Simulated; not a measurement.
Time series of an NVE run of CoSi (B20 type), cell Co32Si32, begun in the crystal structure, held near 7 GPa [in the run: it stayed crystalline; density 6.78 g/cm³, volume -3 % from the start crystal's]. Method: PBE (plane waves, PAW). Free energies are counted from the first row's. On the run's last frame a denser k-mesh moved the forces by 0.019 eV/Å rms, the static pressure by -0.01 GPa and the free energy by -1 meV/atom, which is about how far such values are converged.

```json
[
 {"t (fs)": "0.0", "F − F0 (eV)": "0.000", "E_kin (eV)": "2.154", "P (GPa)": "7.15"},
 {"t (fs)": "56.0", "F − F0 (eV)": "-0.208", "E_kin (eV)": "2.362", "P (GPa)": "7.04"},
 {"t (fs)": "112.0", "F − F0 (eV)": "-0.271", "E_kin (eV)": "2.424", "P (GPa)": "6.68"},
 {"t (fs)": "168.0", "F − F0 (eV)": "-0.006", "E_kin (eV)": "2.160", "P (GPa)": "7.17"},
 {"t (fs)": "224.0", "F − F0 (eV)": "-0.171", "E_kin (eV)": "2.325", "P (GPa)": "7.06"},
 {"t (fs)": "280.0", "F − F0 (eV)": "-0.334", "E_kin (eV)": "2.488", "P (GPa)": "6.74"},
 {"t (fs)": "336.0", "F − F0 (eV)": "-0.289", "E_kin (eV)": "2.442", "P (GPa)": "7.05"},
 {"t (fs)": "392.0", "F − F0 (eV)": "-0.522", "E_kin (eV)": "2.675", "P (GPa)": "6.81"},
 {"t (fs)": "448.0", "F − F0 (eV)": "-0.355", "E_kin (eV)": "2.508", "P (GPa)": "6.77"},
 {"t (fs)": "504.0", "F − F0 (eV)": "-0.715", "E_kin (eV)": "2.867", "P (GPa)": "6.91"},
 {"t (fs)": "560.0", "F − F0 (eV)": "-0.216", "E_kin (eV)": "2.370", "P (GPa)": "6.80"},
 {"t (fs)": "616.0", "F − F0 (eV)": "-0.322", "E_kin (eV)": "2.474", "P (GPa)": "6.79"},
 {"t (fs)": "672.0", "F − F0 (eV)": "-0.060", "E_kin (eV)": "2.214", "P (GPa)": "7.22"},
 {"t (fs)": "728.0", "F − F0 (eV)": "-0.196", "E_kin (eV)": "2.349", "P (GPa)": "6.87"},
 {"t (fs)": "784.0", "F − F0 (eV)": "-0.117", "E_kin (eV)": "2.270", "P (GPa)": "7.00"},
 {"t (fs)": "840.0", "F − F0 (eV)": "-0.328", "E_kin (eV)": "2.481", "P (GPa)": "7.08"},
 {"t (fs)": "896.0", "F − F0 (eV)": "-0.080", "E_kin (eV)": "2.234", "P (GPa)": "6.99"},
 {"t (fs)": "952.0", "F − F0 (eV)": "-0.292", "E_kin (eV)": "2.444", "P (GPa)": "6.95"},
 {"t (fs)": "1008.0", "F − F0 (eV)": "-0.098", "E_kin (eV)": "2.252", "P (GPa)": "7.13"},
 {"t (fs)": "1064.0", "F − F0 (eV)": "0.033", "E_kin (eV)": "2.120", "P (GPa)": "7.00"},
 {"t (fs)": "1120.0", "F − F0 (eV)": "-0.044", "E_kin (eV)": "2.198", "P (GPa)": "6.94"},
 {"t (fs)": "1176.0", "F − F0 (eV)": "-0.367", "E_kin (eV)": "2.520", "P (GPa)": "6.82"},
 {"t (fs)": "1232.0", "F − F0 (eV)": "-0.189", "E_kin (eV)": "2.342", "P (GPa)": "7.00"},
 {"t (fs)": "1288.0", "F − F0 (eV)": "-0.308", "E_kin (eV)": "2.460", "P (GPa)": "6.78"},
 {"t (fs)": "1344.0", "F − F0 (eV)": "-0.350", "E_kin (eV)": "2.503", "P (GPa)": "6.90"},
 {"t (fs)": "1400.0", "F − F0 (eV)": "-0.066", "E_kin (eV)": "2.219", "P (GPa)": "7.12"},
 {"t (fs)": "1456.0", "F − F0 (eV)": "-0.590", "E_kin (eV)": "2.742", "P (GPa)": "6.64"},
 {"t (fs)": "1512.0", "F − F0 (eV)": "-0.435", "E_kin (eV)": "2.587", "P (GPa)": "6.97"},
 {"t (fs)": "1568.0", "F − F0 (eV)": "-0.485", "E_kin (eV)": "2.638", "P (GPa)": "6.75"},
 {"t (fs)": "1624.0", "F − F0 (eV)": "-0.243", "E_kin (eV)": "2.396", "P (GPa)": "6.84"},
 {"t (fs)": "1680.0", "F − F0 (eV)": "0.000", "E_kin (eV)": "2.154", "P (GPa)": "7.43"},
 {"t (fs)": "1736.0", "F − F0 (eV)": "-0.165", "E_kin (eV)": "2.318", "P (GPa)": "6.82"},
 {"t (fs)": "1792.0", "F − F0 (eV)": "0.207", "E_kin (eV)": "1.948", "P (GPa)": "7.15"},
 {"t (fs)": "1848.0", "F − F0 (eV)": "-0.097", "E_kin (eV)": "2.250", "P (GPa)": "7.21"},
 {"t (fs)": "1904.0", "F − F0 (eV)": "-0.600", "E_kin (eV)": "2.752", "P (GPa)": "6.58"},
 {"t (fs)": "1960.0", "F − F0 (eV)": "-0.403", "E_kin (eV)": "2.555", "P (GPa)": "6.90"},
 {"t (fs)": "2016.0", "F − F0 (eV)": "-0.208", "E_kin (eV)": "2.361", "P (GPa)": "7.17"},
 {"t (fs)": "2072.0", "F − F0 (eV)": "-0.116", "E_kin (eV)": "2.270", "P (GPa)": "6.83"},
 {"t (fs)": "2128.0", "F − F0 (eV)": "-0.144", "E_kin (eV)": "2.297", "P (GPa)": "6.97"},
 {"t (fs)": "2184.0", "F − F0 (eV)": "-0.227", "E_kin (eV)": "2.379", "P (GPa)": "6.97"},
 {"t (fs)": "2240.0", "F − F0 (eV)": "-0.592", "E_kin (eV)": "2.744", "P (GPa)": "6.72"},
 {"t (fs)": "2296.0", "F − F0 (eV)": "-0.258", "E_kin (eV)": "2.410", "P (GPa)": "7.01"},
 {"t (fs)": "2352.0", "F − F0 (eV)": "-0.389", "E_kin (eV)": "2.541", "P (GPa)": "6.77"},
 {"t (fs)": "2408.0", "F − F0 (eV)": "-0.509", "E_kin (eV)": "2.661", "P (GPa)": "6.84"},
 {"t (fs)": "2464.0", "F − F0 (eV)": "-0.427", "E_kin (eV)": "2.580", "P (GPa)": "6.97"},
 {"t (fs)": "2520.0", "F − F0 (eV)": "-0.337", "E_kin (eV)": "2.490", "P (GPa)": "6.79"},
 {"t (fs)": "2576.0", "F − F0 (eV)": "-0.253", "E_kin (eV)": "2.406", "P (GPa)": "6.91"},
 {"t (fs)": "2632.0", "F − F0 (eV)": "-0.184", "E_kin (eV)": "2.337", "P (GPa)": "6.93"},
 {"t (fs)": "2688.0", "F − F0 (eV)": "-0.179", "E_kin (eV)": "2.331", "P (GPa)": "7.01"},
 {"t (fs)": "2744.0", "F − F0 (eV)": "-0.368", "E_kin (eV)": "2.521", "P (GPa)": "6.87"},
 {"t (fs)": "2800.0", "F − F0 (eV)": "-0.118", "E_kin (eV)": "2.271", "P (GPa)": "6.88"},
 {"t (fs)": "2856.0", "F − F0 (eV)": "-0.281", "E_kin (eV)": "2.432", "P (GPa)": "6.88"},
 {"t (fs)": "2912.0", "F − F0 (eV)": "-0.174", "E_kin (eV)": "2.328", "P (GPa)": "6.93"},
 {"t (fs)": "2968.0", "F − F0 (eV)": "-0.384", "E_kin (eV)": "2.536", "P (GPa)": "6.89"},
 {"t (fs)": "3024.0", "F − F0 (eV)": "-0.281", "E_kin (eV)": "2.434", "P (GPa)": "7.03"}
]
```

**Question.** Estimate the mean temperature and pressure of the run and judge its energy conservation.

**Answer.** With 3N − 3 = 189 degrees of freedom, T = 2⟨E_kin⟩/((3N − 3)k_B) = 297 K over all steps; mean pressure 6.93 ± 0.01 GPa; F + E_kin drifts by 0.00 meV/atom per ps, negligible against the kinetic energy of 38 meV/atom.
